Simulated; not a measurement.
Start from NaI in the rock salt structure (space group Fm-3m, No. 225; a = 6.4021 Å). Axes: x, y, z lie along the cube axes.

The values are results of PBEsol (PAW, without spin-orbit coupling), not measurements.

For the base:

* **Pressure**: 0.1 kbar

Now apply this change: biaxial strain −0.42 %, plane normal [111], relaxed out of plane (Cartesian); in-plane vectors clamped, the third vector and the atoms free.

Problem. Predict the new pressure.

Solution. The pressure (mean of the normal stresses, compression positive) grows by 0.7 kbar to 0.8 kbar.

Problem. What does the calculation give for the energy relative to the base after the change?

Solution. The energy stays essentially unchanged.

No phonon test of stability was made.
